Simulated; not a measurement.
## Competing hops of interstitial Li in TiO2 (Pbca), charge state +1

Defect migration in TiO2 (Pbca): interstitial Li, charge state +1. Method: PBE, PAW (plane waves to 420 eV).

96-site cell at the relaxed PBE lattice, the Γ point alone, smearing 0.01 eV, spin-restricted, no finite-size correction. No zero-point or tunnelling terms. The charge state is imposed; whether it is stable for some Fermi level was not computed. Sites that were not tried may lie lower.

Barriers: single points on a 2×2×2 k-point mesh shifted by half a step at the bands' geometries.

```csv
Route,Start site over the lowest site run (eV),Hop (Å),Forward barrier (eV),Backward barrier (eV),Neighbours at the start,Neighbours at the saddle,Saddle order,"Forward, on the band's own sampling (eV)"
Li moves alone to another site,0.00,2.14,0.16,0.16,"O at 1.83, O at 1.87, O at 1.99, O at 2.04, O at 2.23 Å","2 O at 1.85, O at 2.08, O at 2.09, O at 2.13, O at 2.15 Å","not checked, on a symmetry element",0.15
Li moves alone to another site,0.00,3.00,0.71,0.71,"O at 1.83, O at 1.87, O at 1.99, O at 2.04, O at 2.23 Å","O at 1.75, O at 1.78, O at 2.09, O at 2.13 Å",not checked,0.74
```

Paths come from nudged elastic bands with a climbing image. Of the routes that converged and passed our checks, the lowest saddle point lies 0.16 eV above the lowest of the sites run (Li moves alone to another site); other sites, such as split forms, and other routes may lie lower. A band can be held on a symmetry element, so unchecked saddle points there may be too high.
